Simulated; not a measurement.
Input for SiC/AlN (001) superlattice on AlN, mixed-anion interfaces in a 2x1 pattern (AlN held in this type, which need not be the stable form):

Input:
```yaml
crystal:
  lattice:
    - [6.226933435, 0.0, 0.0]
    - [0.0, 3.113466668, 0.0]
    - [0.0, 0.0, 26.338927412]
  atoms:
    - { symbol: N, position: [0.25, 0.0, 1.003123153] }
    - { symbol: C, position: [0.75, 0.0, 0.003108914] }
    - { symbol: Si, position: [0.25, 0.5, 0.042989098] }
    - { symbol: Si, position: [0.75, 0.5, 0.041222279] }
    - { symbol: C, position: [0.002235135, 0.5, 0.083359233] }
    - { symbol: C, position: [0.497764865, 0.5, 0.083359233] }
    - { symbol: Si, position: [0.001823345, 0.0, 0.124798196] }
    - { symbol: Si, position: [0.498176655, 0.0, 0.124798196] }
    - { symbol: C, position: [0.25, 0.0, 0.166772483] }
    - { symbol: C, position: [0.75, 0.0, 0.165693835] }
    - { symbol: Si, position: [0.25, 0.5, 0.207979061] }
    - { symbol: Si, position: [0.75, 0.5, 0.207321989] }
    - { symbol: C, position: [-0.001176162, 0.5, 0.249062869] }
    - { symbol: C, position: [0.501176162, 0.5, 0.249062869] }
    - { symbol: Si, position: [-0.000761969, 0.0, 0.290479367] }
    - { symbol: Si, position: [0.500761969, 0.0, 0.290479367] }
    - { symbol: C, position: [0.25, 0.0, 0.331337809] }
    - { symbol: C, position: [0.75, 0.0, 0.332446986] }
    - { symbol: Si, position: [0.25, 0.5, 0.372662996] }
    - { symbol: Si, position: [0.75, 0.5, 0.37399553] }
    - { symbol: C, position: [0.004512229, 0.5, 0.414777104] }
    - { symbol: C, position: [0.495487771, 0.5, 0.414777104] }
    - { symbol: Si, position: [-0.004249996, 0.0, 0.45597757] }
    - { symbol: Si, position: [0.504249996, 0.0, 0.45597757] }
    - { symbol: N, position: [0.25, 0.0, 0.494819158] }
    - { symbol: C, position: [0.75, 0.0, 0.495470345] }
    - { symbol: Al, position: [0.25, 0.5, 0.539784364] }
    - { symbol: Al, position: [0.75, 0.5, 0.540045567] }
    - { symbol: N, position: [0.004114275, 0.5, 0.581832779] }
    - { symbol: N, position: [0.495885725, 0.5, 0.581832779] }
    - { symbol: Al, position: [0.001849388, 0.0, 0.623607666] }
    - { symbol: Al, position: [0.498150612, 0.0, 0.623607666] }
    - { symbol: N, position: [0.25, 0.0, 0.665936171] }
    - { symbol: N, position: [0.75, 0.0, 0.664853525] }
    - { symbol: Al, position: [0.25, 0.5, 0.707534181] }
    - { symbol: Al, position: [0.75, 0.5, 0.706851624] }
    - { symbol: N, position: [-0.001241055, 0.5, 0.748983055] }
    - { symbol: N, position: [0.501241055, 0.5, 0.748983055] }
    - { symbol: Al, position: [-0.001038102, 0.0, 0.790774759] }
    - { symbol: Al, position: [0.501038102, 0.0, 0.790774759] }
    - { symbol: N, position: [0.25, 0.0, 0.831945782] }
    - { symbol: N, position: [0.75, 0.0, 0.833188848] }
    - { symbol: Al, position: [0.25, 0.5, 0.873592664] }
    - { symbol: Al, position: [0.75, 0.5, 0.875123452] }
    - { symbol: N, position: [0.004763636, 0.5, 0.91614675] }
    - { symbol: N, position: [0.495236364, 0.5, 0.91614675] }
    - { symbol: Al, position: [-0.003089434, 0.0, 0.958028946] }
    - { symbol: Al, position: [0.503089434, 0.0, 0.958028946] }
basis:
  ecutwfc: 500
  ecutrho_ratio: 4
  xc_grid: 4
kpoints:
  mp_grid: { grid: [4, 8, 1] }
hamiltonian:
  xc: r2scan
  dispersion: none
  pseudopotentials: { kind: paw }
scf:
  n_extra_bands: 16
  occupations: { method: fermi_dirac, width: 0.01 }
  convergence: { dr2_threshold: 0.000000001 }
output:
  eigenstates:
    kpoints:
      - [0, 0, 0]
      - [0, 0, 0.5]
      - [0.5, 0.5, 0]
    e_range: [-4, 6]
    localisation: true
  eigenvalues: true
```

The numbers are results of r2SCAN (plane waves to 500 eV, PAW), not measurements. Scalar-relativistic, without spin–orbit coupling. Its k-point mesh 4×8×1, Fermi–Dirac width 0.01 eV.

Q: What does the end of the output print (band table and long remarks left out, numbers rounded to eight decimals)?

A: 
```
SCF converged after 10 iterations
Free energy (F): -21835.319082 eV
Harris-Foulkes:  -21835.319082 eV  (|F-HF|=1.86e-10)
Internal energy: -21835.319082 eV  (E = F + TS)
E sigma→0 (E₀):  -21835.319082 eV
Fermi energy:    9.660117 eV
--- Per-component energies (eV) ---
  E_band       = 398.608958
  E_kinetic    = 3529.314817
  E_local      = -4004.260808  (includes V_loc(G=0)·N_el)
  E_nonlocal   = 1249.183975
  E_hartree    = 1354.601117
  E_xc         = -2392.441535
  E_vxc        = -2839.882251  (∫ρ·V_xc dr)
  E_paw        = -14669.619855  (= ΣΔE_a)
  E_vpaw       = -388.153649  (= ΣTr[D̂ρ^β])
  E_aug_tail   = 0.000335  (compensation charges beyond the density's cutoff)
  E_vtau       = 143.204233  (kinetic-family band-sum trace: ∫τ·v_τ [+ j·A + Jᵃ·Aᵃ] dr)
  E_ewald      = -6899.806576
  E_core_change = -2.290552  (= ΣΔE_core)
  E_smearing   = 0.000000  (= −TS)
  E_closure    = 0.000000  (closes the sum)
  Σ components = -21835.319082   (vs F -21835.319082, Δ=0.00e0)
```

Cost: roughly 3 core-minutes.
